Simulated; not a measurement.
# K2S: energy against volume

K2S (antifluorite, Fm-3m, 34.624 Å³/atom at rest, cube axes along x, y and z) under an equal strain ε along all three axes. PBE in a plane-wave DFT program (PAW, default set), 420 eV, 8×8×8 Γ-centred mesh, Fermi-Dirac smearing 0.05 eV; ions are relaxed within the symmetry of each cell.

Here V stands for volume and E for E less E0.

```
volume (Å³/atom)  E less E0 (meV/atom)  pressure (GPa)
----------------  --------------------  --------------
31.600                               ?               ?
32.588                            7.71            1.27
33.089                            4.28            0.92
33.596                            1.88            0.60
34.107                            0.47            0.29
34.624                            0.00            0.01
35.146                            0.42           -0.26
35.673                            1.68           -0.51
36.206                            3.74           -0.73
36.743                            6.57           -0.95
```

Fit E of the 9 rows that show it with the third-order Birch-Murnaghan form, a cubic in V^(-2/3). With u = V^(-2/3) - 0.0942, the rows have u = 0.0038155, 0.0028236, 0.0018450, 0.0008833, -0.0000656, -0.0010000, -0.0019201, -0.0028280, -0.0037205. Least squares gives E = 0.003 + 87.2·u + 502066·u² + 1178297·u³. Residuals (row less fit): 0.000, 0.001, 0.000, -0.003, 0.001, 0.003, 0.002, -0.005, 0.002; standard error 0.003 (degrees of freedom: 5). Its minimum lies at u = -0.0000869, so V0 = (0.0941131)^(-3/2) = 34.64. There d²E/du² = 1004000 and d³E/du³ = 7070000, so B0 = (4/9) × 34.64^(-7/3) × 1004000 × 0.160218 = 18.3 GPa (the last factor turns the table's units into GPa).

**Question.** Predict the withheld E at V = 31.600 from the fit, and compare with the calculation.

**Answer.** u = 0.0058480, so E = 0.003 + 87.2 × 0.0058480 + 502066 × 0.0058480² + 1178297 × 0.0058480³ = 17.919 meV/atom. The calculation gives 17.88 meV/atom, 0.039 meV/atom below the prediction (0.2 % of the range of E in the table). The row lies outside the fitted rows, so this is an extrapolation. The fitted rows scatter only by rounding.

Other structures, which can take over under pressure, weren't tried. Rows are the converged runs of the series near zero and its far end; series whose fitted rows scatter by over a few per cent of the range, as at a crossing or softening among them, aren't shown in this form.
